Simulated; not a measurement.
Start from AgCl in the rock salt structure (space group Fm-3m, No. 225; a = 5.4475 Å). Axes: x, y, z lie along the cube axes.

Level of theory: PBEsol, no SOC.

Base values:

| Item | Result |
|---|---|
| Pressure | 0.0 kbar |
| Electron mass | 0.25 mₑ (at Γ) |
| Band gap | 0.72 eV |

It is then changed as follows: uniaxial strain ε_zz = +0.98 %, all other strain components held at zero, atoms relaxed at fixed cell.

Problem. Estimate the effect on the pressure, electron mass and band gap.

Solution. The pressure (mean of the normal stresses, compression positive) goes from zero to -5.3 kbar; the electron mass remains 0.25 mₑ (at Γ); the band gap shrinks by 0.03 eV, from 0.72 eV to 0.69 eV.

Effective masses come from finite differences of ±0.01 Å⁻¹. No phonon test of stability was made.
